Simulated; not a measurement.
Consider this model of amorphous Hf₁₈O₃₉B₂.

```yaml
crystal:
  lattice:
    - [9.12844, 0.00000, 0.00000]
    - [0.00000, 9.12844, 0.00000]
    - [0.00000, 0.00000, 9.12844]
  atoms:
    - { symbol: Hf, position: [0.48424, 0.93959, 0.82211] }
    - { symbol: Hf, position: [0.18944, 0.58818, 0.84315] }
    - { symbol: Hf, position: [0.18326, 0.83980, 0.04390] }
    - { symbol: Hf, position: [0.04989, 0.23391, 0.98510] }
    - { symbol: Hf, position: [0.37586, 0.83562, 0.41200] }
    - { symbol: Hf, position: [0.04874, 0.00898, 0.33440] }
    - { symbol: Hf, position: [0.55955, 0.22834, 0.39338] }
    - { symbol: Hf, position: [0.73192, 0.90790, 0.57340] }
    - { symbol: Hf, position: [0.68628, 0.26961, 0.98535] }
    - { symbol: Hf, position: [0.68643, 0.59144, 0.40046] }
    - { symbol: Hf, position: [0.78718, 0.68503, 0.94071] }
    - { symbol: Hf, position: [0.89313, 0.22664, 0.63130] }
    - { symbol: Hf, position: [0.25037, 0.49381, 0.23760] }
    - { symbol: Hf, position: [0.29541, 0.25665, 0.74802] }
    - { symbol: Hf, position: [0.02231, 0.60128, 0.48961] }
    - { symbol: Hf, position: [0.36239, 0.12003, 0.15287] }
    - { symbol: Hf, position: [0.12732, 0.93768, 0.71208] }
    - { symbol: Hf, position: [0.93149, 0.35749, 0.28476] }
    - { symbol: O, position: [0.94192, 0.17789, 0.41553] }
    - { symbol: O, position: [0.51215, 0.85845, 0.59068] }
    - { symbol: O, position: [0.00467, 0.69789, 0.93607] }
    - { symbol: O, position: [0.69714, 0.48938, 0.96230] }
    - { symbol: O, position: [0.44714, 0.04468, 0.36424] }
    - { symbol: O, position: [0.40290, 0.94317, 0.02580] }
    - { symbol: O, position: [0.70288, 0.38405, 0.32397] }
    - { symbol: O, position: [0.22324, 0.66370, 0.37987] }
    - { symbol: O, position: [0.81840, 0.71145, 0.53811] }
    - { symbol: O, position: [0.11088, 0.38807, 0.81865] }
    - { symbol: O, position: [0.10830, 0.17089, 0.66370] }
    - { symbol: O, position: [0.69330, 0.13742, 0.55180] }
    - { symbol: O, position: [0.98382, 0.86712, 0.17179] }
    - { symbol: O, position: [0.26977, 0.63003, 0.05416] }
    - { symbol: O, position: [0.29219, 0.23893, 0.97019] }
    - { symbol: O, position: [0.89070, 0.43277, 0.56143] }
    - { symbol: O, position: [0.91081, 0.97944, 0.66872] }
    - { symbol: O, position: [0.81000, 0.92321, 0.34488] }
    - { symbol: O, position: [0.11865, 0.41619, 0.40051] }
    - { symbol: O, position: [0.09321, 0.01261, 0.92975] }
    - { symbol: O, position: [0.39077, 0.33616, 0.27284] }
    - { symbol: O, position: [0.13449, 0.16223, 0.20022] }
    - { symbol: O, position: [0.89507, 0.58714, 0.30017] }
    - { symbol: O, position: [0.24843, 0.92061, 0.23643] }
    - { symbol: O, position: [0.33207, 0.04501, 0.70531] }
    - { symbol: O, position: [0.37587, 0.48788, 0.74840] }
    - { symbol: O, position: [0.57967, 0.53475, 0.58399] }
    - { symbol: O, position: [0.28246, 0.80390, 0.82995] }
    - { symbol: O, position: [0.51459, 0.69347, 0.31896] }
    - { symbol: O, position: [0.16591, 0.91904, 0.49423] }
    - { symbol: O, position: [0.09823, 0.69381, 0.67067] }
    - { symbol: O, position: [0.73799, 0.78579, 0.12506] }
    - { symbol: O, position: [0.56057, 0.14722, 0.84964] }
    - { symbol: O, position: [0.43710, 0.31671, 0.57230] }
    - { symbol: O, position: [0.58062, 0.17616, 0.15810] }
    - { symbol: O, position: [0.86100, 0.23395, 0.84948] }
    - { symbol: O, position: [0.07346, 0.42392, 0.11558] }
    - { symbol: O, position: [0.86413, 0.22411, 0.11729] }
    - { symbol: O, position: [0.68529, 0.82865, 0.81042] }
    - { symbol: B, position: [0.83669, 0.85369, 0.21260] }
    - { symbol: B, position: [0.46906, 0.45468, 0.63211] }
```

Methods: PBE, scalar-relativistic without spin-orbit coupling; r2SCAN, scalar-relativistic without spin-orbit coupling; HSE06, scalar-relativistic without spin-orbit coupling. Neutral PBE cell, which sets geometry, pressure and energy: sampling: a 2×2×2 Γ-centred mesh; Fermi-Dirac width 0.02 eV; no spin polarisation. Exact exchange is cut at the faces of this 9 Å cell, which leaves hybrid gaps a finite-size error.

Preparation: random packing, a CHGNet melt and quench, and a DFT relaxation. O atoms were pushed apart under 1.9 Å during the dynamics, to hinder bonds among them. The hot cell started wider than the set density and was brought back towards it in steps. It is the lowest in DFT energy of 2 quenches. It is a model cell: composition and starting density were chosen by hand, and all elements were melted together. No dispersion term was used. Its density started from a set value of 8.42 and ended at 8.42 g/cm³. The simulated quench (nominally 450 K/ps over its main leg) is rapid and tends to freeze in more defects than a deposited or slowly cooled glass has. A cell of this size samples the disorder only roughly. The volume was held where the preparation left it.

Q: Give the pressure, the energy against reference phases and the spacing of the highest filled and lowest empty levels.

A: 
- Pressure on a 2×2×2 Γ-centred mesh: 7.24 GPa
- Largest force and stress component on that mesh (the relaxation ran on the zone centre alone): 0.09 eV/Å and 9.2 GPa
- Energy relative to HfO2 (P2_1/c) + B2O3 (P3_121) (lowest mix at this level among the phases computed, not always the ambient ones): 20.3 kJ/mol-atom
- Level gap on a 2×2×2 Γ-centred mesh (PBE): 4.27 eV
- Level gap at the zone centre (PBE): 4.31 eV
- Level gap at the zone centre (r2SCAN): 4.80 eV
- Level gap at the zone centre (HSE06): 5.89 eV
- Distance between the nearest levels spread over more than a fifth of the atoms or a third of the atoms of their main element (six at least) (PBE, zone centre): 4.34 eV

Q: At PBE and the zone centre, how localised are the states just below and above the Fermi level (participation number: the atoms over which a state spreads)?

A: The highest filled state is spread over 7.8 atoms' worth, largest on O53, with weights by element (charge in smoothed Voronoi cells) O 0.95, Hf 0.05, B 0.00. The lowest empty state is spread over 36.8 atoms' worth, largest on Hf7, with weights by element (charge in smoothed Voronoi cells) O 0.51, Hf 0.48, B 0.01.

At PBE the levels at the filled edge of the gap are localised (band-tail or defect states).

Cut-offs for bonds: Hf-Hf 3.34 Å, Hf-O 2.46 Å, Hf-B 2.60 Å, O-O 1.58 Å, O-B 1.80 Å, B-B 1.97 Å. Two cations that share two anions don't count as bonded, nor two that share one unless they lie closer than Hf-Hf 3.25 Å, Hf-B 2.53 Å, B-B 1.80 Å.

Added carriers, by PBE, scalar-relativistic without spin-orbit coupling on the zone centre alone. Charged cells keep the cell fixed and stand in a uniform background, with no image correction, at a width of 0.01 eV; where the count is odd the moment is locked at 1 μB, unless the neutral cell bore moments. Each starts from the undistorted neutral geometry alone. PBE's self-interaction favours spread-out carriers, so it can miss traps that a hybrid finds.

Q: What happens at PBE when the cell takes an extra electron and the atoms relax?

A: Relaxation lowers the charged cell by 0.41 eV. The largest moves are O49 0.30 Å, Hf2 0.25 Å, O28 0.18 Å, O44 0.17 Å. The level that holds the added charge spreads over 9.1 atoms' worth, most on Hf15 (weight 0.21): a partly localised carrier. No bond crosses its cut-off with a change of over 0.15 Å (metal-metal contacts aside). Made neutral again at that geometry, the cell lies +0.91 eV from the neutral start.

Q: What happens at PBE when the cell takes a hole and the atoms relax?

A: Relaxation lowers the charged cell by 0.20 eV. The largest moves are O53 0.31 Å, O51 0.21 Å, O23 0.19 Å, Hf9 0.18 Å. The level that was emptied spreads over 3.3 atoms' worth, most on O53 (weight 0.44): a localised (trapped) carrier, which neighbours of that atom can share. No bond crosses its cut-off with a change of over 0.15 Å (metal-metal contacts aside). Made neutral again at that geometry, the cell lies +0.80 eV from the neutral start.
